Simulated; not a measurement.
zinc blende GaAs, (110) cell, strained to GaAs +2.0% (held in plane at the lattice of GaAs strained by +2 %) (the substrate's cell is 0.1 % off cubic on its mesh, so the two in-plane strains differ): strain +2.03 and +1.93 % in plane, -0.85 % along the normal after relaxing.

```xyz
4
Lattice="4.1455 0.0000 0.0000 0.0000 5.8566 0.0000 0.0000 0.0000 4.0284" Properties=species:S:1:pos:R:3 pbc="T T T"
Ga     0.0000     0.0098     0.0000
As     2.0727     1.4543     0.0000
Ga     2.0727     2.9381     2.0142
As     0.0000     4.3826     2.0142
```

Values marked by level come from PBE (plane waves to 420 eV, PAW); PBE with spin-orbit coupling (plane waves to 420 eV, PAW); HSE06 (plane waves to 420 eV, PAW); HSE06 with spin-orbit coupling (plane waves to 420 eV, PAW). Geometries and values that name no level are of the first. Values not marked SOC have no spin–orbit coupling; PBE gaps are too small against experiment. Its k-point mesh 8×5×8, Fermi–Dirac width 0.01 eV. HSE06 ran on meshes of its own (5×4×5, 4×3×4); its edges and gaps are taken over the mesh and over extra points off it, mostly where PBE has its edges.

All levels ran on one geometry.

| level | mesh | gap (eV) | valence edge over the mean potential (eV) | conduction edge (eV) |
|---|---|---|---|---|
| PBE | 8×5×8 | under 0.05 | – | – |
| HSE06 | 5×4×5 | … | … | … |
| PBE+SOC | 8×5×8 | under 0.05 | – | – |
| HSE06+SOC | 4×3×4 | … | … | … |

Question: What belongs in the gaps?

Answer: 
- HSE06, gap (eV): 0.62
- HSE06, valence edge over the mean potential (eV): 1.10
- HSE06, conduction edge (eV): 1.72
- HSE06+SOC, gap (eV): 0.56
- HSE06+SOC, valence edge over the mean potential (eV): 1.18
- HSE06+SOC, conduction edge (eV): 1.74
